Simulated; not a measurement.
Step by step: surface energy of the ZrC(100) slab, the mean of its two faces

We look at the surface energy of the ZrC(100) slab, the mean of its two faces. Reaction: 4 ZrC (rock salt) → cell A.

A: a slab of ZrC (rock salt, Fm-3m) cut along (100), 8 atoms, oblique cell of 3.33 × 4.71 Å (11.1 Å²), symmetry P4/nmm within 0.02 Å, 7.0 Å thick under 16 Å of vacuum, in-plane vectors held at the crystal's; planes from bottom to top: ZrC × 4; all atoms within 0.5 Å of the crystal's sites, in a cell too small to show a reconstruction; spin state with PBE: run without spin.

Method: PAW, neutral cells at 0 K with nuclei at rest, on structures from PBE. The program runs with its PAW set soft_1. A dispersion term (D3(BJ), or D4 for r2SCAN) was computed beside these levels and is taken off wherever the name lacks it. Space groups of crystals are read within 0.01 Å.

Total energies of the cells in eV, at zero smearing width. They compare only within one column; the weights balance every element.

| cell | atoms | weight | PBE |
|---|---|---|---|
| A: ZrC(100) slab | 8 | +1 | -17743.84275 |
| ZrC (rock salt) | 2 | −4 | -4436.52130 |

PBE: (-17743.84275) − 4 × (-4436.52130) = 2.2425 eV; dividing by 2 × 11.090 Å² and converting at 16.022 J/m² per eV/Å² gives 1.62 J/m².
